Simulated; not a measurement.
A structure of rock-salt ScAs (0 0 1) on silicon (0 0 1) (film strained to the substrate, faces as cut) off equilibrium:

```xyz
20
Lattice="3.8679 0.0000 -0.0050 0.0000 3.8679 0.0081 -1.3258 -0.9080 27.9059" Properties=species:S:1:pos:R:3 pbc="T T T"
Si    -0.0369     0.0475     2.5913
Si     1.8901     0.1428     1.2485
Si     1.9115     1.9621     5.3023
Si    -0.0245     1.9723     3.9388
Si    -0.0169     0.0207     8.0296
Si     1.9151     0.0230     6.6582
Si     1.9171     1.9568    10.7614
Si    -0.0175     1.9542     9.4008
Si    -0.0142     0.0263    13.4921
Si     1.9174     0.0239    12.1190
Si     1.9405     1.9664    16.1967
Si     0.0039     1.9591    14.8401
As    -0.9839     0.0373    21.1696
As     0.9368     1.9744    18.3778
As    -0.9563    -0.0053    26.7650
As     0.9562     1.9527    23.9179
Sc     0.9589     1.9747    21.1137
Sc     2.8161     0.0395    18.4036
Sc     0.9612     1.8949    26.6667
Sc    -0.9757     0.0177    24.0178
```

Level of theory: PBE (plane waves to 420 eV, PAW). Spin–orbit coupling is left out; the runs are not spin-polarised. Its k-point mesh 8×8×1, Fermi–Dirac width 0.05 eV.

What forces act on the atoms (eV/Å, in the order given), and what is the pressure?


```
atom      Fx      Fy      Fz
----  ------  ------  ------
Si1    0.081   0.446  -0.181
Si2   -0.079  -0.416  -0.445
Si3    0.018   0.107  -0.002
Si4   -0.023  -0.041   0.246
Si5   -0.005   0.044  -0.006
Si6   -0.004   0.004   0.080
Si7   -0.011   0.031  -0.028
Si8    0.004  -0.011  -0.038
Si9   -0.093   0.002  -0.263
Si10   0.043  -0.023   0.035
Si11  -0.058  -0.010  -0.273
Si12   0.288  -0.001   0.296
As13   0.027   0.009  -0.172
As14  -0.536  -0.007   0.045
As15  -0.111  -0.168   0.322
As16   0.002  -0.010  -0.020
Sc17   0.119  -0.027   0.538
Sc18   0.225   0.001   0.303
Sc19   0.015   0.121  -0.056
Sc20   0.096  -0.050  -0.380
```

Pressure: -0.54 GPa.
